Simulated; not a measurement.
Input:

```
CELL_PARAMETERS angstrom
      6.09767     0.00000     0.00000
      3.04883     5.28074     0.00000
      3.04883    -1.76025     2.40745
ATOMIC_POSITIONS crystal
  Ba 0.00000 0.00000 0.00000
  Zr 0.00000 0.50000 0.50000
  O  0.50000 0.00000 0.00000
  O  0.00000 0.50000 0.00000
  O  0.50000 0.50000 0.00000
```

No spin polarisation.

Computed with Kohn–Sham DFT with the PBE functional, run with PAW and 420 eV plane waves, no spin-orbit coupling. Settings: 8×8×8 k-points, 0.05 eV Fermi–Dirac smearing.

Problem. What band gap does the calculation give?

Solution. 2.92 eV.

Problem. Estimate the space group.

Solution. R-3m (No. 166).

The cells carry an imposed strain or load. No phonon test of stability was made. The cell was made from BaZrO3 in the cubic perovskite structure (space group Pm-3m, No. 221) by this change: biaxial strain +2.00 %, plane normal [111], relaxed out of plane.
